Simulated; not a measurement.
Cost and result by functional for the surface energy of the (110) (indexed on the two-atom tetragonal cell) surface of TiAl in its 1x1 cell (cut with top plane Al + Ti, bottom plane Al + Ti), outermost plane spacing 2.00 Å in the ideal cut, in the program (plane waves, PAW). Single points on the PBE structure, on one kind of machine; costs are rough ratios of the slab run's core time (references not counted) to the cheapest single point. r2SCAN's cost holds its higher cutoff (500 against 420 eV). Differences are taken against r2SCAN for comparison alone: no measured value is at hand, so the table doesn't rank accuracy.

Set-up: 12 atoms, Al6Ti6, 10.0 Å thick at the start (thin: gaps and levels are the slab's own); mesh 10x9x1; 0.1 eV smearing; dipole correction on; all atoms relaxed; held to the start's symmetry, so lower structures may exist; no spin, no spin-orbit, no U. These notes are the PBE run's.

```tsv
functional	relative cost	surface energy (J/m²)	less r2SCAN (J/m²)
PBEsol	1	1.83	0.03
LDA	1	1.91	0.11
RPBE	1	1.50	-0.29
r2SCAN	2	1.80	0.00
PBE (the relaxed run's value)	–	1.64	-0.15
```

The values span 0.41 J/m², while the single points' costs differ by a factor of roughly 2. Differences are of unrounded values.

The program is a quantum-chemistry and plane-wave code.
